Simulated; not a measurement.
## rock-salt NbC (0 0 1) on rock-salt MgO (0 0 1) (film strained to the substrate, faces as cut)

A periodic stack without vacuum, rock-salt NbC (0 0 1) on rock-salt MgO (0 0 1) (film strained to the substrate, faces as cut): substrate slab Mg8O8, film C6Nb6, surface cells [[1, 0], [1, 1]] and [[1, 0], [1, 1]], film strained by -5.2 and -5.2 %, faces MgO/MgO and CNb/CNb as cut (like faces can put a slab off its formula).

The start was prepared with a machine-learned potential, and the result is one local minimum, with the in-plane cell held and forces under 0.04 eV/Å; the film can end far from its bulk form.

Level of theory: PBE (plane waves to 420 eV, PAW). No spin–orbit coupling; the runs are not spin-polarised; PBE gaps are too small against experiment. Its k-point mesh 10×10×1, Fermi–Dirac width 0.05 eV.

The interface area is 9.0 Å². The period comes out as 31.02 Å, the gaps between the outermost planes at the two interfaces is 2.30 and 2.30 Å and the Mg–Nb contacts across the interfaces within 1.22 times the sum of covalent radii is 8, mean 3.25 Å. The C–Mg contacts across the interfaces within 1.22 times the sum of covalent radii comes out as 2, mean 2.30 Å and the Nb–O contacts across the interfaces within 1.22 times the sum of covalent radii comes out as 2, mean 2.47 Å. The hole barrier (PBE) comes out as 3.14 eV and the electron barrier (PBE) comes out as 1.33 eV.

```
CELL_PARAMETERS angstrom
      3.00725     0.00005    -0.09414
      0.00151     3.00762     0.03481
     -2.03358    -0.37207    31.09945
ATOMIC_POSITIONS crystal
  Mg 0.95638 0.94422 0.10513
  Mg 0.38752 0.44422 0.03627
  Mg 0.09364 0.94424 0.24237
  Mg 0.52501 0.44423 0.17375
  Mg 0.23089 0.94421 0.37960
  Mg 0.66226 0.44423 0.31098
  Mg 0.36837 0.94414 0.51709
  Mg 0.79952 0.44418 0.44823
  O  0.45633 0.44421 0.10508
  O  0.88763 0.94424 0.03639
  O  0.59360 0.44422 0.24233
  O  0.02498 0.94421 0.17372
  O  0.73086 0.44420 0.37958
  O  0.16222 0.94421 0.31095
  O  0.86821 0.44413 0.51690
  O  0.29950 0.94417 0.44821
  C  0.01729 0.44406 0.66602
  C  0.44245 0.94388 0.59116
  C  0.16334 0.44418 0.81212
  C  0.59260 0.94408 0.74128
  C  0.31336 0.44430 0.96217
  C  0.73859 0.94424 0.88736
  Nb 0.51810 0.94405 0.66681
  Nb 0.94772 0.44390 0.59643
  Nb 0.66645 0.94419 0.81523
  Nb 0.08949 0.44408 0.73816
  Nb 0.80817 0.94427 0.95698
  Nb 0.23781 0.44424 0.88658
```
